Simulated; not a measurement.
For BaF2 (model structure, started from the HfO2 type, Fm-3m, No. 225, 12 atoms in the cell), PBEsol (plane waves, PAW) gives:

| Property | Value |
|---|---|
| cohesive energy | 5.52 eV/atom |
| band gap | 6.83 eV |

### Question
What does r²SCAN (plane waves, PAW) give for the same quantities?

### Answer

- cohesive energy: 5.45 eV/atom (shrinks by 0.07 eV/atom)
- band gap: 7.41 eV (goes up by 0.58 eV)

Changes are worked out from the printed values.

Unless a cell is named, each level is at its own relaxed cell (PBEsol 19.27, r²SCAN 19.81 Å³/atom).

Levels without +SOC have no spin–orbit coupling; where heavier elements are present it shifts gaps, mostly down, and can invert bands. Density-functional gaps are differences of (generalised) Kohn–Sham levels.

The program's density-functional and Hartree–Fock values are scalar-relativistic unless marked +SOC, with PAW data made under PBE.

A model structure was made by putting elements into a prototype or built by hand; here it ended with the formula and space group of a phase in our tables.
